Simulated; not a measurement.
# Thickness series in MoSe2

The reference is MoSe$_{2}$ in the 2H-MoS2 type structure (space group P6_3/mmc, No. 194; layered, stacked along the Cartesian z axis).

```
CELL_PARAMETERS angstrom
      3.27711     0.00000     0.00000
     -1.63855     2.83806     0.00000
      0.00000     0.00000    12.73180
ATOMIC_POSITIONS crystal
  Mo 0.33333 0.66667 0.25000
  Mo 0.66667 0.33333 0.75000
  Se 0.33333 0.66667 0.61852
  Se 0.66667 0.33333 0.11852
  Se 0.66667 0.33333 0.38148
  Se 0.33333 0.66667 0.88148
```

Free-standing slabs (3 atom(s) a layer) normal to the stacking axis with 15 Å of vacuum; in-plane cell relaxed.

The values are results of PBE-D3(BJ)/PAW, no SOC, not measurements.

Notes on the quantities. excess energy per area of both faces: slab less bulk energy over the cell's area: twice a surface energy; hole mass: in plane.

```json
[
 {"case": "base", "shortest interatomic distance": "252.6 pm", "gap character": "–", "excess energy per area of both faces": "–", "hole mass": "–", "in-plane lattice parameter a": "327.7 pm"},
 {"case": "1 layer", "shortest interatomic distance": "252.9 pm", "gap character": "direct at K", "excess energy per area of both faces": "0.56 J/m²", "hole mass": "0.65 mₑ (at K)", "in-plane lattice parameter a": "328.2 pm"},
 {"case": "2 layers", "shortest interatomic distance": "252.8 pm", "gap character": "indirect, Γ → K–Γ (47 % along)", "excess energy per area of both faces": "0.58 J/m²", "hole mass": "1.3 mₑ (at Γ)", "in-plane lattice parameter a": "328.0 pm"},
 {"case": "3 layers", "shortest interatomic distance": "252.7 pm", "gap character": "indirect, Γ → K–Γ (45 % along)", "excess energy per area of both faces": "0.59 J/m²", "hole mass": "0.93 mₑ (at Γ)", "in-plane lattice parameter a": "327.9 pm"}
]
```

The excess energy carries the mismatch between the slab's and the bulk's meshes. Masses are band curvatures over ±0.01 Å⁻¹ around the edge. Stability against distortions was not tested. k-point labels follow each cell's own Brillouin zone.
